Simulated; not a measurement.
Structures of equal composition on the (111) surface of fcc Ir: a pseudomorphic layer of Ge in the host's stacking; a pseudomorphic layer of Ge in the other hollow. The slabs share one bottom face, and each structure is named by its start. These are constructed structures in small cells; real faces may alloy, dewet or reconstruct in larger ones, and not all known structures of the face are among them. Slabs of about 11 Å, Fermi-Dirac smearing of 0.1 eV. Bottom of the slabs: a bare face, its two planes held. Relaxed from the named starts with such symmetry as they have, on meshes of like density; energies extrapolated to zero smearing; spin only where a row says so; no spin-orbit coupling, no U. Brackets mark spin-polarised runs, whose order is one that fits the cell.

Calculation: PBE (plane waves to 420 eV, PAW).

### Question
Rank these by energy per 1x1 cell (lowest first), as PBE gives it.

### Answer
a pseudomorphic layer of Ge in the other hollow (0.000 eV), a pseudomorphic layer of Ge in the host's stacking (0.024 eV)
